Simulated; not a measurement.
Take ZnSe in the zinc blende structure (space group F-43m, No. 216; a = 5.7330 Å) as the base. Axes: x, y, z lie along the cube axes.

(Cell as relaxed with PBE.)

Levels (PAW, earlier PAW set): PBE (420 eV, spin-orbit coupling left out); r2SCAN (500 eV, no spin-orbit coupling).

Each level relaxes its own structure.

```json
[
 {"base": "volume per atom", "PBE": "23.55 Å³", "r2SCAN": "22.74 Å³"},
 {"base": "lattice parameter a", "PBE": "5.733 Å", "r2SCAN": "5.666 Å"},
 {"base": "band gap", "PBE": "1.15 eV", "r2SCAN": "1.86 eV"}
]
```

Perturbation: compressive biaxial strain of 1.58 % in the plane normal to [001], as in epitaxy on a mismatched substrate; the out-of-plane cell vector and the atoms relax.

```csv
quantity,PBE,r2SCAN
band gap,1.16 eV,1.87 eV
"valence-band top at Γ (three highest levels, from the VBM)","0.00, 0.00, -0.13 eV","0.00, 0.00, -0.14 eV"
ratio −ε⊥/ε∥,1.12,1.15
```

PBE's band gap lies 0.71 eV below r2SCAN's; PBE's ratio −ε⊥/ε∥ lies 0.03 below r2SCAN's. Neither level is exact; r2SCAN is the comparison here, not a measurement.

No phonon test of stability was made.
